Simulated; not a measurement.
Take TiC in the rock salt structure (space group Fm-3m, No. 225; a = 4.261 Å; relaxed with 0.1 eV smearing) as the base. Axes: x, y, z lie along the cube axes.

Computed with LDA/PAW, scalar-relativistic without spin-orbit coupling.

Before the change:

```
Quantity                         Value
-----------------------------  -------
Shortest interatomic distance  2.130 Å
```

Now apply this change: tensor shear ε_xy = +0.57 % (engineering shear γ = 0.0114), atoms relaxed at fixed cell.

Task: How does this affect the stress?

Result: The stress (xx, yy, zz, yz, xz, xy; compression positive) amounts to (0.0, 0.0, 0.0, 0.0, 0.0, -2.0) GPa.

Task: Predict the new shortest interatomic distance.

Result: The shortest interatomic distance remains 2.130 Å.

The cells carry an imposed strain or load. Whether these cells are dynamically stable was not tested. All final runs are without spin polarisation.
